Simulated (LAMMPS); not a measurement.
System: a symmetric tilt boundary about [001] in Pd (fcc), boundary plane (410) of one grain on (4-10) of the other.

Model: classical force field (static), pair style eam, the elements' _u3.eam files (universal-3 set of Foiles, Baskes and Daw), run in LAMMPS.

- boundary energy (lowest found): 0.877 J/m²
- excess volume: 0.21 Å
- Σ: 17
- rotation about the axis: 28.07 °
- disorientation (full cubic symmetry): 28.07 °
- largest excess energy of an atom: 0.34 eV
- lattice constant at 0 K: 3.890 Å
- strongest segregation energy of Ag (against a site inside a grain; negative favours the boundary): -0.06 eV
- share of the sites tried close to the boundary plane that bind Ag by over 0.05 eV: 7 %
- cost: very roughly 50 core-seconds

Potential: the _u3.eam files of the LAMMPS distribution; the Cu file's header cites Foiles et al, Phys Rev B, 33, 7983 (1986).
